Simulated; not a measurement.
Start of a relaxation of (MgO)2/(ZnO)6 wurtzite (10-10) superlattice on GaN (MgO held in this type, which need not be the stable form):

```
CELL_PARAMETERS angstrom
      3.21813     0.00000     0.00000
      0.00000     5.24372     0.00000
      0.00000     0.00000    23.02850
ATOMIC_POSITIONS crystal
  Mg 0.00000 0.00000 0.00000
  O  0.00000 0.37600 0.00000
  Mg 0.50000 0.50000 0.04152
  O  0.50000 0.87600 0.04152
  Mg 0.50000 0.00000 0.12457
  O  0.50000 0.37600 0.12457
  Mg 0.00000 0.50000 0.16609
  O  0.00000 0.87600 0.16609
  Zn 0.00000 0.00000 0.24933
  O  0.00000 0.37600 0.24933
  Zn 0.50000 0.50000 0.29104
  O  0.50000 0.87600 0.29104
  Zn 0.50000 0.00000 0.37447
  O  0.50000 0.37600 0.37447
  Zn 0.00000 0.50000 0.41619
  O  0.00000 0.87600 0.41619
  Zn 0.00000 0.00000 0.49962
  O  0.00000 0.37600 0.49962
  Zn 0.50000 0.50000 0.54133
  O  0.50000 0.87600 0.54133
  Zn 0.50000 0.00000 0.62476
  O  0.50000 0.37600 0.62476
  Zn 0.00000 0.50000 0.66647
  O  0.00000 0.87600 0.66647
  Zn 0.00000 0.00000 0.74990
  O  0.00000 0.37600 0.74990
  Zn 0.50000 0.50000 0.79162
  O  0.50000 0.87600 0.79162
  Zn 0.50000 0.00000 0.87505
  O  0.50000 0.37600 0.87505
  Zn 0.00000 0.50000 0.91676
  O  0.00000 0.87600 0.91676
```

Method: PBE (plane waves to 420 eV, PAW). No spin–orbit coupling. Its k-point mesh 7×5×1, Fermi–Dirac width 0.01 eV.

Held fixed: cell quantities a, b, angles; free forces relaxed under 0.02 eV/Å.

### Question
What does it relax into, and how much energy is released?

### Answer
The energy falls by 0.097 eV, and the end has space group Pmc2_1, which the start had and the run cannot lower.

```
CELL_PARAMETERS angstrom
      3.21813     0.00000     0.00000
      0.00000     5.24372     0.00000
      0.00000     0.00000    23.03840
ATOMIC_POSITIONS crystal
  Mg 0.00000 0.00083 0.99951
  O  0.00000 0.38136 0.00022
  Mg 0.50000 0.50326 0.04170
  O  0.50000 0.88449 0.04225
  Mg 0.50000 0.00326 0.12439
  O  0.50000 0.38449 0.12384
  Mg 0.00000 0.50083 0.16658
  O  0.00000 0.88136 0.16587
  Zn 0.00000 0.99733 0.24835
  O  0.00000 0.37959 0.24809
  Zn 0.50000 0.49500 0.29183
  O  0.50000 0.87748 0.29162
  Zn 0.50000 0.99541 0.37377
  O  0.50000 0.37660 0.37374
  Zn 0.00000 0.49564 0.41677
  O  0.00000 0.87670 0.41695
  Zn 0.00000 0.99553 0.49902
  O  0.00000 0.37659 0.49880
  Zn 0.50000 0.49555 0.54188
  O  0.50000 0.87663 0.54214
  Zn 0.50000 0.99555 0.62421
  O  0.50000 0.37663 0.62395
  Zn 0.00000 0.49553 0.66707
  O  0.00000 0.87659 0.66729
  Zn 0.00000 0.99564 0.74932
  O  0.00000 0.37670 0.74914
  Zn 0.50000 0.49541 0.79232
  O  0.50000 0.87660 0.79235
  Zn 0.50000 0.99500 0.87426
  O  0.50000 0.37748 0.87447
  Zn 0.00000 0.49733 0.91774
  O  0.00000 0.87959 0.91800
```
